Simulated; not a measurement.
SiS2, response to strain

Base system: SiS$_{2}$ (space group I-42d, No. 122).

```xyz
6
Lattice="-2.7780 2.7780 4.3472 2.7780 -2.7780 4.3472 2.7780 2.7780 -4.3472" Properties=species:S:1:pos:R:3 pbc="T T T"
Si     0.0000     2.7780     2.1736
Si     0.0000     0.0000     0.0000
S      1.3890     1.2089    -1.0868
S      1.2089     4.1670     1.0868
S      1.3890     1.5691     3.2604
S      1.5691    -1.3890     5.4341
```

Cartesian axes are those of the cell as printed.

Strains are applied to the cell and any free atomic positions relax; under biaxial strain the out-of-plane vector relaxes too.

Calculations: Kohn–Sham DFT with the r2SCAN functional, run with PAW and 500 eV plane waves, no SOC, earlier PAW set.

Notes on the quantities. pressure: mean of the normal stresses, compression positive.

| variant | electron mass | smallest direct gap | gap character | pressure |
|---|---|---|---|---|
| base | 0.38 mₑ along c, 0.61 mₑ across (at Γ) | 3.70 eV | indirect, S → Γ | 0.00 GPa |
| biaxial strain −1.06 %, plane normal [001], relaxed out of plane | 0.39 mₑ out of plane, 0.58 mₑ in plane (at Γ) | 3.64 eV | indirect, S₀ → Γ | 0.18 GPa |
| biaxial strain +4.43 %, plane normal [001], relaxed out of plane | 0.39 mₑ out of plane, 0.82 mₑ in plane (at Γ) | 3.87 eV | indirect, S → Γ | -0.79 GPa |
| uniaxial strain ε_xx = −0.38 % | 0.38 mₑ along z, 0.61 mₑ across (at Γ) | 3.68 eV | indirect, Σ₀ → Γ | 0.11 GPa |
| tensor shear ε_yz = −0.50 % | 0.38 mₑ along z, 0.61 mₑ across (at Γ) | 3.70 eV | indirect, C → Γ | 0.01 GPa |

Masses are band curvatures over ±0.01 Å⁻¹ around the edge. No phonon test of stability was made. Labels are those of the standard path for the cell's own space group.
